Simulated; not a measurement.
hypothetical Pm-3n GaAs with two functionals, pressure 3 GPa

Start from GaAs (space group Pm-3n, No. 223; a = 7.087 Å; a hypothetical phase, not in the database extracts checked).

(Cell as relaxed with PBE.)

Levels (PAW): PBE (420 eV, no spin-orbit coupling); PBEsol (420 eV, no spin-orbit coupling).

Each level relaxes its own structure.

```csv
base,PBE,PBEsol
volume per atom,29.66 Å³,28.37 Å³
lattice parameter a,7.087 Å,6.982 Å
band gap,zero,0.28 eV
```

Perturbation: a hydrostatic pressure of 3 GPa.

```tsv
quantity	PBE	PBEsol
lattice parameter a	6.953 Å	?
valley order (the lowest conduction-band minima on the path, energy above the VBM, named in the base's zone)	Γ 0.43 eV; a point along ⟨100⟩, about 0.3 Å⁻¹ from Γ 0.72 eV	?
hole mass (degenerate bands, along [100])	0.026, 1.6, 1.6 mₑ (at Γ)	?
```

### Question
What does PBEsol give?

### Answer

- lattice parameter a, PBEsol: 6.864 Å
- valley order (the lowest conduction-band minima on the path, energy above the VBM, named in the base's zone), PBEsol: a point along ⟨100⟩, about 0.3 Å⁻¹ from Γ 0.63 eV; Γ 0.66 eV
- hole mass (degenerate bands, along [100]), PBEsol: 0.035, 1.6, 1.6 mₑ (at Γ)

PBE's lattice parameter a lies 0.0883 Å above PBEsol's (1.3 %); they order the valleys differently. Neither level is exact; PBEsol is the comparison here, not a measurement.

Load acts through the strain it causes; cell and atoms are relaxed under it. Effective masses come from finite differences of ±0.01 Å⁻¹. No phonon test of stability was made. The final runs are not spin-polarised. Gaps under 0.05 eV, about the width of the smearing, are given as zero. A zero or small gap of GaAs can be the functional's error rather than a property of the material.
